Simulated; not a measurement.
A computed series for PbSe: response to strain

The parent structure is PbSe in the rock salt structure (space group Fm-3m, No. 225).

```
CELL_PARAMETERS angstrom
      0.00000     3.10883     3.10883
      3.10883     0.00000     3.10883
      3.10883     3.10883     0.00000
ATOMIC_POSITIONS crystal
  Se 0.00000 0.00000 0.00000
  Pb 0.50000 0.50000 0.50000
```

Cartesian axes are those of the cell as printed.

Strains are applied to the cell and any free atomic positions relax; under biaxial strain the out-of-plane vector relaxes too; under stress the whole cell relaxes.

The values are results of PBE (plane waves to 420 eV, PAW, without spin-orbit coupling), earlier PAW set, not measurements.

Candidates:
(a) biaxial strain +3.29 %, plane normal [111], relaxed out of plane
(b) uniaxial strain ε_zz = −4.93 %
(c) strain tensor (xx, yy, zz, yz, xz, xy) = (+1.88, −1.50, −0.27, +0.20, −1.91, −0.45) %
(d) uniaxial stress, 1 GPa tension along x

Notes on the quantities. energy relative to the base: free energy F.

Question: Order them by energy relative to the base, lowest first.

Answer: (d) uniaxial stress, 1 GPa tension along x (+0.9 meV/atom), (c) strain tensor (xx, yy, zz, yz, xz, xy) = (+1.88, −1.50, −0.27, +0.20, −1.91, −0.45) % (+7.9 meV/atom), (a) biaxial strain +3.29 %, plane normal [111], relaxed out of plane (+13 meV/atom), (b) uniaxial strain ε_zz = −4.93 % (+33 meV/atom)

Beyond what the load breaks, stability against distortions was not tested.

The program is a code for electronic structure.
